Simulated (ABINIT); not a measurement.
# Several settings converged on W (Im-3m, 1 atom in the cell)

```yaml
crystal:
  lattice:
    - [-1.57210, 1.57210, 1.57210]
    - [1.57210, -1.57210, 1.57210]
    - [1.57210, 1.57210, -1.57210]
  atoms:
    - { symbol: W, position: [0.00000, 0.00000, 0.00000] }
```

Base method: PBE, PAW (JTH v2.0 PBE PAW) (plane waves; ABINIT).

Base settings: pseudos = [W.GGA_PBE-JTH.xml]; ecut = 40 Ry; pawecutdg = 80 Ry; pawxcdev = 0; ixc = 11; occopt = 3; tsmear = 0.00367493 Ha; ngkpt = 5 5 5; nshiftk = 1; shiftk = 0 0 0.

The count of work is k-points × plane waves × bands × iterations; it is no time. 

**The cutoff for other potential files**

Level: DFT, PBE, plane waves, norm-conserving pseudopotentials (PseudoDojo nc-sr-05 PBE standard).

In this ladder: pseudos = [W.upf]; pawecutdg = default; pawxcdev = default; potentials = PseudoDojo nc-sr-05 PBE standard.

The second cell is the first with its lattice scaled by 0.98.

The mesh stays at the base's, so the ladder's end is converged at best in this setting alone.

Only quantities that move along the ladder and can be compared are tabulated.

```csv
ecut,free energy less the last step's (meV/atom),energy of the compressed cell less the first (meV/atom),pressure (GPa),count of work / last
34 Ry,1530.75,143.82,-40.98,0.11
40 Ry,566.90,134.07,-15.52,0.14
52 Ry,44.10,139.02,8.62,0.21
62 Ry,6.60,137.71,12.10,0.27
74 Ry,3.76,137.40,12.25,0.35
88 Ry,2.41,137.22,12.28,0.52
112 Ry,1.39,136.99,12.20,0.75
148 Ry,0.00,136.76,12.21,1.0
```

State of the energy of the compressed cell less the first at the end of the ladder: still drifting one way, by 0.46 meV/atom over the last two steps, so the last step is no safe reference.

Coarsest ecut that holds the pressure within 0.05 GPa of the last step, with all finer ones: 112 Ry; the step before is off by 0.07 GPa.

State of the free energy at the end of the ladder: still drifting one way, by 2.4 meV/atom over the last two steps, so the last step is no safe reference.

At the lowest cutoff the pressure lies 53.2 GPa under the last step's, the usual sign of Pulay stress in an incomplete plane-wave basis.

**The density cutoff**

The second cell is the first with its lattice scaled by 0.98.

The mesh stays at the base's, so the ladder's end is converged at best in this setting alone.

Only quantities that move along the ladder and can be compared are tabulated.

| pawecutdg | free energy less the last step's (meV/atom) | energy of the compressed cell less the first (meV/atom) | pressure (GPa) |
|---|---|---|---|
| 40 Ry | 0.13 | 140.71 | 12.44 |
| 50 Ry | -0.67 | 140.52 | 12.08 |
| 60 Ry | 0.48 | 140.45 | 12.21 |
| 80 Ry | 0.10 | 140.43 | 12.21 |
| 100 Ry | -0.08 | 140.43 | 12.18 |
| 160 Ry | 0.00 | 140.41 | 12.17 |

Coarsest pawecutdg that holds the pressure within 0.05 GPa of the last step, with all finer ones: 60 Ry; the step before is off by 0.08 GPa.

State of the energy of the compressed cell less the first at the end of the ladder: converged in this setting for practical use; it moves by only 0.02 meV/atom over the last two steps.

**The relaxed cell against the cutoff**

In this ladder: ionmov = 2; ntime = 40; tolmxf = 5e-05 Ha/bohr; optcell = 2; dilatmx = 1.08; ecutsm = 0.5 Ha. Moved along: pawecutdg.

The mesh stays at the base's, so the ladder's end is converged at best in this setting alone.

Only quantities that move along the ladder and can be compared are tabulated.

```csv
ecut,relaxed volume (Å³/atom),relaxation steps
20 Ry,16.139,4
24 Ry,16.159,4
28 Ry,16.143,3
34 Ry,16.139,4
40 Ry,16.143,4
48 Ry,16.135,4
60 Ry,16.139,3
80 Ry,16.140,3
```

Coarsest ecut that holds the relaxed volume within 0.016 Å³/atom of the last step, with all finer ones: 28 Ry; the step before is off by 0.019 Å³/atom.

On the base run: the starting cell has typed, rounded lattice constants, without a prior relaxation at this level. Its lattice was rescaled by up to half a per cent. Spin polarisation is off. Without a gap this mesh is coarse (it stands for a supercell whose shortest vector is 14 Å).
